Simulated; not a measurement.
# HgTe (zinc blende type) under epitaxial strain on (001)

In-plane vectors held, the normal and the atoms relaxed at PBE; strains carry about 0.1 % of mesh error. Materials are held in the type named, stable or not.

Methods: PBE (plane waves to 420 eV, PAW); r2SCAN (plane waves to 500 eV, PAW); PBE with spin-orbit coupling (plane waves to 420 eV, PAW); HSE06 (plane waves to 420 eV, PAW); HSE06 with spin-orbit coupling (plane waves to 420 eV, PAW). Geometries and values that name no level are of the first. Values not marked SOC have no spin–orbit coupling. HSE06 ran on meshes of its own (5×5×3, 4×4×3); its edges and gaps are taken over the mesh and over extra points off it, mostly where PBE has its edges. All gaps are upper bounds: HgTe has inverted bands, which can cross between the sampled points, so the small gaps listed don't show that a strained cell is an insulator, nor how its gap changes with strain.

```json
[
 {"in-plane lattice of": "CdSe", "strain a1 (%)": "-6.83", "strain a2 (%)": "-6.83", "strain along the normal (%)": "+8.84", "PBE gap (eV)": "0.00", "HSE06 gap (eV)": "0.00", "HSE06+SOC gap (eV)": "0.13"},
 {"in-plane lattice of": "HgSe", "strain a1 (%)": "-5.85", "strain a2 (%)": "-5.85", "strain along the normal (%)": "+7.57", "PBE gap (eV)": "0.00", "HSE06 gap (eV)": "0.00", "HSE06+SOC gap (eV)": "0.11"},
 {"in-plane lattice of": "InSb -3 %", "strain a1 (%)": "-3.14", "strain a2 (%)": "-3.14", "strain along the normal (%)": "+4.08", "PBE gap (eV)": "0.00", "HSE06 gap (eV)": "0.00", "HSE06+SOC gap (eV)": "0.05"},
 {"in-plane lattice of": "InSb -2 %", "strain a1 (%)": "-2.14", "strain a2 (%)": "-2.14", "strain along the normal (%)": "+2.79", "PBE gap (eV)": "0.00", "HSE06 gap (eV)": "0.00", "HSE06+SOC gap (eV)": "0.04"},
 {"in-plane lattice of": "MgTe", "strain a1 (%)": "-2.12", "strain a2 (%)": "-2.12", "strain along the normal (%)": "+2.77", "PBE gap (eV)": "0.00", "HSE06 gap (eV)": "0.00", "HSE06+SOC gap (eV)": "–"},
 {"in-plane lattice of": "InSb -1 %", "strain a1 (%)": "-1.14", "strain a2 (%)": "-1.14", "strain along the normal (%)": "?", "PBE gap (eV)": "0.00", "HSE06 gap (eV)": "0.00", "HSE06+SOC gap (eV)": "0.02"},
 {"in-plane lattice of": "CdTe", "strain a1 (%)": "-0.49", "strain a2 (%)": "-0.49", "strain along the normal (%)": "+0.62", "PBE gap (eV)": "0.00", "HSE06 gap (eV)": "0.00", "HSE06+SOC gap (eV)": "0.01"},
 {"in-plane lattice of": "InSb", "strain a1 (%)": "-0.14", "strain a2 (%)": "-0.14", "strain along the normal (%)": "+0.17", "PBE gap (eV)": "0.00", "HSE06 gap (eV)": "0.01", "HSE06+SOC gap (eV)": "0.00"},
 {"in-plane lattice of": "InSb +1 %", "strain a1 (%)": "+0.86", "strain a2 (%)": "+0.86", "strain along the normal (%)": "-1.21", "PBE gap (eV)": "0.00", "HSE06 gap (eV)": "0.01", "HSE06+SOC gap (eV)": "0.05"},
 {"in-plane lattice of": "InSb +2 %", "strain a1 (%)": "+1.86", "strain a2 (%)": "+1.86", "strain along the normal (%)": "-2.55", "PBE gap (eV)": "0.03", "HSE06 gap (eV)": "0.02", "HSE06+SOC gap (eV)": "0.07"},
 {"in-plane lattice of": "CdTe +3 %", "strain a1 (%)": "+2.49", "strain a2 (%)": "+2.49", "strain along the normal (%)": "-3.41", "PBE gap (eV)": "0.00", "HSE06 gap (eV)": "0.03", "HSE06+SOC gap (eV)": "0.07"}
]
```

### Question
Complete the blanks.

### Answer

- InSb -1 %, strain along the normal (%): +1.46
